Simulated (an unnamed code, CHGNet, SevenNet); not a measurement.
**MoSi2 (P6₂22, No. 180, 9 atoms in the cell; start mp-8938; a measured phase of this formula has another space group): properties by level of theory**

```
level (code)           lattice parameter a (Å)  lattice parameter c (Å)
---------------------  -----------------------  -----------------------
CHGNet 0.3.0                               ___                    6.650
SevenNet-l3i5                            4.618                    6.608
LDA (unnamed code)                             4.551                      ___
PBE (unnamed code)                             4.613                    6.609
PBE-D3(BJ) (unnamed code)                        ___                    6.545
r²SCAN+rVV10 (unnamed code)                    4.577                      ___
```

Q: Fill in the missing entries.

A: 
- CHGNet 0.3.0, lattice parameter a (Å): 4.609
- LDA (unnamed code), lattice parameter c (Å): 6.532
- PBE-D3(BJ) (unnamed code), lattice parameter a (Å): 4.558
- r²SCAN+rVV10 (unnamed code), lattice parameter c (Å): 6.570

Caveats: the relaxation could not lower the start's symmetry, so the cell can be a saddle point above a distorted one (CHGNet 0.3.0, SevenNet-l3i5, LDA, PBE, PBE-D3(BJ)). The unnamed code's density-functional and Hartree–Fock values are scalar-relativistic unless marked +SOC, with PAW data made under PBE.

The computed numbers hold no vibrational or temperature effects.

A start named mp-… is a Materials Project structure, which need not be a measured phase.
